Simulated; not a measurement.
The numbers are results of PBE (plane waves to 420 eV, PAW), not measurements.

Plane-averaged electrostatic potential energy along the normal, in eV from the highest filled level, for the (115) surface of germanium, 2 pairs of surface atoms bonded, Cl on every dangling bond (bottom of the slab: built like the top, H on every dangling bond, free):

(z (Å), V (eV)): (3.95, 4.76); (4.24, 4.76); (4.52, 4.76); (4.80, 4.76); (5.08, 4.76); (5.37, 4.76); (5.65, 4.76); (5.93, 4.76); (6.21, 4.76); (6.50, 4.75); (6.78, 4.75); (7.06, 4.73); (7.34, 4.70); (7.62, 4.62); (7.91, 4.42); (8.19, 3.95); (8.47, 3.75); (8.75, 3.42); (9.04, 1.99); (9.32, 0.52); (9.60, -0.27); (9.88, -1.17); (10.17, -2.19); (10.45, -2.78); (10.73, -3.17); (11.01, -3.61); (11.30, -3.66); (11.58, -3.46); (11.86, -3.31); (12.14, -3.29); (12.43, -3.10); (12.71, -2.95); (12.99, -3.04); (13.27, -3.17); (13.56, -3.10); (13.84, -3.02); (14.12, -3.10); (14.40, -3.19); (14.69, -3.08); (14.97, -2.98); (15.25, -3.11); (15.53, -3.21); (15.81, -3.09); (16.10, -3.04); (16.38, -3.14); (16.66, -3.17); (16.94, -3.01); (17.23, -2.95); (17.51, -3.17); (17.79, -3.37); (18.07, -3.40); (18.36, -3.58); (18.64, -3.66); (18.92, -3.46); (19.20, -2.93); (19.49, -2.55); (19.77, -1.86); (20.05, -0.84); (20.33, -0.10); (20.62, -0.31); (20.90, -0.73); (21.18, -0.47); (21.46, 0.20); (21.75, 1.20); (22.03, 2.37); (22.31, 3.23); (22.59, 4.18); (22.87, 5.30); (23.16, 5.97); (23.44, 6.20); (23.72, 6.29); (24.00, 6.32); (24.29, 6.33); (24.57, 6.33); (24.85, 6.34); (25.13, 6.34); (25.42, 6.34); (25.70, 6.34); (25.98, 6.34); (26.26, 6.34); (26.55, 6.34)

Slab: 52 atoms, 14.4 Å thick at the start with caps and adatoms; k 4x3x1, smearing 0.025 eV, dipole-corrected; 8 atoms held, the rest relaxed; no symmetry held; no spin, no spin-orbit, no U. It is one candidate, not shown to be the stable structure of the face.

Problem. The surface cell has an area of 86.20 Å². What dipole along the normal does the step between the two vacuum levels imply?

Solution. the top vacuum level lies 1.58 eV above the bottom one; p = −ε₀ A ΔV (ε₀ = 0.005526 e/(V·Å)) gives -0.75 e·Å a cell.
